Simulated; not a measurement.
Neutral impurities on the Si site of alpha quartz: relaxed bond lengths against the impurity's covalent radius (Cordero's table). The numbers are results of PBE, PAW (plane waves to 420 eV), not measurements. Details: 243-site cell; Γ-point k-points; host gap 5.68 eV; no spin–orbit coupling; no Hubbard U; not converged in cell size.

```csv
impurity,x: covalent radius (Å),y: mean distance to the nearest shell of neighbours (Å)
Al,1.21,1.74
Sb,1.39,1.98
Sn,1.39,1.93
Zr,1.75,1.95
Ce,2.04,2.09
Ti,1.60,?
```

Fit a straight line to the 5 complete rows and predict the last.

Means: x = 1.556, y = 1.938; Sxx = 0.4467, Sxy = 0.1388. Slope 0.1388 / 0.4467 = 0.31, intercept 1.938 − 0.31 × 1.556 = 1.46 Å; the rows scatter by 0.08 Å about the line, and R² = 0.67, a weak trend. Prediction: 1.46 + 0.31 × 1.60 = 1.96 Å. The calculation gave 1.81 Å, 0.15 Å below the line, within twice its scatter.
